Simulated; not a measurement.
System: TeO2 (Pbca, No. 61). Method: PBEsol (PAW).

Run with plane-wave cutoff 520 eV, 6×6×4 k mesh (along the axes of the cell as run), Fermi–Dirac smearing 0.01 eV, scalar-relativistic PAW data made under PBE.

On both sides of the equilibrium volume: at 14.867 Å³/atom the pressure is 0.72 GPa and the direct gap at Γ 2.040 eV; at 15.474 Å³/atom they are -0.57 GPa and 2.108 eV. The fitted bulk modulus is 32.2 GPa.

Question: Work out the volume deformation potential of this gap and its pressure coefficient, in two ways.

Answer: a_V = dE_g/d ln V = (2.108 − 2.040)/ln(15.474/14.867) = 1.70 eV. Since dP = −B d ln V, dE_g/dP = −a_V/B = -53 meV/GPa. Straight from the pressures: (2.040 − 2.108)/(0.72 − (-0.57)) = -53 meV/GPa. At this level and over this range the gap at Γ narrows under pressure.

Spin–orbit coupling is not included.
